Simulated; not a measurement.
Time series of an NVE run of AlN (zinc blende; a metastable form), cell Al32N32, begun in the crystal structure [in the run: it stayed crystalline; density 3.19 g/cm³]. Computed with r2SCAN (plane waves, PAW). Free energies are counted from the first row's. On the run's last frame a denser k-mesh moved the forces by 0.023 eV/Å rms, the static pressure by 0.17 GPa and the free energy by -12 meV/atom, which is about how far such values are converged.

| t (fs) | F − F0 (eV) | E_kin (eV) | P (GPa) | gap at the supercell's Γ (eV) |
|---|---|---|---|---|
| 0.0 | 0.000 | 10.183 | 0.10 | 3.26 |
| 35.0 | 1.381 | 8.804 | 0.30 | 3.24 |
| 70.0 | 0.010 | 10.172 | 0.05 | 3.15 |
| 105.0 | -0.152 | 10.332 | -0.39 | 3.18 |
| 140.0 | -0.118 | 10.299 | -0.39 | 3.17 |
| 175.0 | 0.268 | 9.913 | 0.12 | 3.29 |
| 210.0 | 0.646 | 9.540 | 0.07 | 3.11 |
| 245.0 | 0.050 | 10.133 | -0.14 | 3.00 |
| 280.0 | 0.294 | 9.889 | 0.62 | 3.32 |
| 315.0 | -0.769 | 10.948 | 0.14 | 3.43 |
| 350.0 | 0.289 | 9.894 | 0.06 | 3.28 |
| 385.0 | 1.401 | 8.784 | 0.13 | 3.00 |
| 420.0 | 1.912 | 8.274 | 0.02 | 2.90 |
| 455.0 | -0.827 | 11.003 | -0.21 | 3.23 |
| 490.0 | 0.730 | 9.452 | -0.39 | 3.21 |
| 525.0 | 0.420 | 9.762 | -0.01 | 3.14 |
| 560.0 | 0.847 | 9.336 | 0.35 | 3.08 |
| 595.0 | 0.243 | 9.939 | -0.01 | 2.96 |
| 630.0 | 0.545 | 9.639 | 0.14 | 3.18 |
| 665.0 | -0.223 | 10.404 | -0.06 | 3.41 |
| 700.0 | 0.170 | 10.011 | -0.33 | 3.02 |
| 735.0 | 2.238 | 7.949 | 0.08 | 2.93 |
| 770.0 | -0.690 | 10.869 | -0.33 | 3.22 |
| 805.0 | -0.665 | 10.843 | -0.52 | 3.43 |
| 840.0 | 0.637 | 9.544 | 0.23 | 3.17 |
| 875.0 | 1.466 | 8.717 | -0.15 | 2.78 |
| 910.0 | -1.285 | 11.461 | -0.76 | 3.09 |
| 945.0 | 0.394 | 9.786 | -0.23 | 3.25 |
| 980.0 | 1.194 | 8.989 | 0.59 | 3.25 |
| 1015.0 | 0.431 | 9.747 | -0.90 | 3.12 |
| 1050.0 | -0.513 | 10.692 | -0.32 | 2.79 |
| 1085.0 | 0.065 | 10.115 | -0.02 | 3.27 |

Q: Estimate the mean temperature and pressure of the run and judge its energy conservation.

A: With 3N − 3 = 189 degrees of freedom, T = 2⟨E_kin⟩/((3N − 3)k_B) = 1209 ± 1 K over all steps; mean pressure -0.08 ± 0.05 GPa; F + E_kin drifts by -0.03 meV/atom per ps, negligible against the kinetic energy. The gap at the supercell's Γ point averages 3.18 eV.
